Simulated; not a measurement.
Base system: Sn (space group I4_1/amd, No. 141; a = 5.833 Å, c = 3.158 Å).

The change: full substitution Sn → C, then cell and atoms are relaxed, which takes the crystal to the diamond structure (Fd-3m).

Levels (PAW): PBEsol (420 eV, scalar-relativistic without spin-orbit coupling); r2SCAN (500 eV, no spin-orbit coupling); HSE06 (420 eV, no spin-orbit coupling).

At the geometry relaxed with PBEsol, these levels gave the following band gaps, in shuffled order: (a) 4.03 eV, (b) 4.38 eV, (c) 5.31 eV.

Problem. Match each gap to its level.

Solution. (a) PBEsol; (b) r2SCAN; (c) HSE06.

Single points use the geometry relaxed with PBEsol. The hybrid gap comes from the SCF mesh plus the semilocal run's edge points and a few special points and is an upper bound. No phonon test of stability was made. The gaps are those of diamond, not of carbon in the parent's β-Sn structure.
